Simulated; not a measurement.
Base system: LiCl in the rock salt structure (space group Fm-3m, No. 225; a = 5.150 Å). Axes: x, y, z lie along the cube axes.

(Cell as relaxed with PBE.)

Levels (PAW): PBE (420 eV, spin-orbit coupling left out); r2SCAN (500 eV, scalar-relativistic without spin-orbit coupling).

Each level relaxes its own structure.

| base | PBE | r2SCAN |
|---|---|---|
| volume per atom | 17.08 Å³ | 16.70 Å³ |
| lattice parameter a | 9.733 bohr | 9.661 bohr |
| band gap | 6.26 eV | 7.29 eV |

Now apply this change: a free-standing slab of 6 layers (12 atoms, 2 a layer) is cut normal to the z axis, with 15 Å of vacuum and the in-plane cell held at bulk.

| quantity | PBE | r2SCAN |
|---|---|---|
| shift of the gap caused by the change | -0.38 eV | [?] |
| shortest interatomic distance | 4.624 bohr | [?] |
| excess energy per area of both faces (slab less bulk energy over the cell's area: twice a surface energy) | 0.25 J/m² | [?] |

Q: Given the PBE results, estimate those of r2SCAN.

A: 
- shift of the gap caused by the change, r2SCAN: -0.54 eV
- shortest interatomic distance, r2SCAN: 4.612 bohr
- excess energy per area of both faces (slab less bulk energy over the cell's area: twice a surface energy), r2SCAN: 0.39 J/m²

PBE's shift of the gap caused by the change lies 0.16 eV above r2SCAN's; PBE's shortest interatomic distance lies 0.012 bohr above r2SCAN's (0.3 %); PBE's excess energy per area of both faces lies 0.14 J/m² below r2SCAN's. Neither level is exact; r2SCAN is the comparison here, not a measurement.

Slab and bulk use different k-meshes, which limits the precision of the excess energy. Stability against distortions was not tested.
